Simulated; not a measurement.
GaP, alloy series

Start from GaP in the zinc blende structure (space group F-43m, No. 216; a = 5.451 Å).

The other end (x = 1) is InP in the zinc blende structure (space group F-43m, No. 216): 25.76 Å³/atom, gap 1.03 eV.

In replaces a fraction x of Ga; each row is one arrangement (x, atoms in the cell, starting space group or random), fully relaxed.

The values are results of r2SCAN (PAW; 500 eV plane waves; no SOC), not measurements.

Notes on the quantities. bowing parameter b of this ordering: Eg = [1−x] Eg[0] + x Eg[1] − b x [1−x].

```json
[
 {"case": "base", "bowing parameter b of this ordering": "–", "volume per atom": "20.25 Å³", "mixing energy": "–"},
 {"case": "x(In) = 0.25, 8 atoms, Cm", "bowing parameter b of this ordering": "0.3 eV", "volume per atom": "21.55 Å³", "mixing energy": "+22 meV/atom"},
 {"case": "x(In) = 0.333, 6 atoms, I-4m2", "bowing parameter b of this ordering": "-0.2 eV", "volume per atom": "21.99 Å³", "mixing energy": "+25 meV/atom"},
 {"case": "x(In) = 0.5, 4 atoms, P-4m2", "bowing parameter b of this ordering": "0.3 eV", "volume per atom": "22.90 Å³", "mixing energy": "+29 meV/atom"},
 {"case": "x(In) = 0.5, 8 atoms, P-4m2", "bowing parameter b of this ordering": "0.0 eV", "volume per atom": "22.91 Å³", "mixing energy": "+28 meV/atom"},
 {"case": "x(In) = 0.75, 8 atoms, Pmm2", "bowing parameter b of this ordering": "0.3 eV", "volume per atom": "24.29 Å³", "mixing energy": "+17 meV/atom"}
]
```

Each cell is one ordered arrangement of few atoms, which overstates ordering effects compared with a random alloy. Stability against distortions was not tested.
